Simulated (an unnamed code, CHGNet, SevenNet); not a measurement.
**Ta2N (P-31m, No. 162; cell taken from a computed entry): properties by level of theory**

```tsv
level (code)	lattice parameter a (Å)	c axis length (Å)
CHGNet 0.3.0	[?]	4.916
SevenNet-0	5.319	4.959
PBE (unnamed code)	5.314	4.956
PBEsol (unnamed code)	5.263	4.913
```

**Question.** Fill in the missing entries.

**Answer.** 
- CHGNet 0.3.0, lattice parameter a (Å): 5.335

Caveats: the relaxation could not lower the start's symmetry, so the cell can be a saddle point above a distorted one (CHGNet 0.3.0, SevenNet-0, PBE, PBEsol). The unnamed code's density-functional and Hartree–Fock values are scalar-relativistic unless marked +SOC, with PAW data made under PBE.

The unnamed code is an electronic-structure program.
